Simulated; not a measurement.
# Cohesive energy of SiS2 (Ibam, No. 72) at several levels of theory

No measured value is used here.

```
level (code)            value (eV/atom)  cell (Å³/atom)
----------------------  ---------------  --------------
LDA                       4.99           22.82
PBE                       4.24           32.82
PBEsol                       ?           26.16
revPBE                       ?           47.96
RPBE                      3.98           40.21
PBE-D3(BJ)                4.46           23.81
PBE-D4                       ?           23.67
PBEsol-D3(BJ)             4.77           22.05
rVV10                     4.24           24.36
r²SCAN                    4.28           26.53
r²SCAN-D4                 4.38           24.60
HSE06                        ?           31.45
```

### Question
Some entries are withheld; supply them.

### Answer

- PBEsol, value (eV/atom): 4.56
- revPBE, value (eV/atom): 4.00
- PBE-D4, value (eV/atom): 4.48
- HSE06, value (eV/atom): 4.19

PBE, revPBE, RPBE, HSE06: the cell is over a tenth larger than the published one, as these levels lack the dispersion attraction that holds the SiS2 chains together. Each level is taken at its own relaxed cell. Cutoffs and k meshes differ between the levels. The program's density-functional and Hartree–Fock values are scalar-relativistic unless marked +SOC, with PAW data made under PBE.
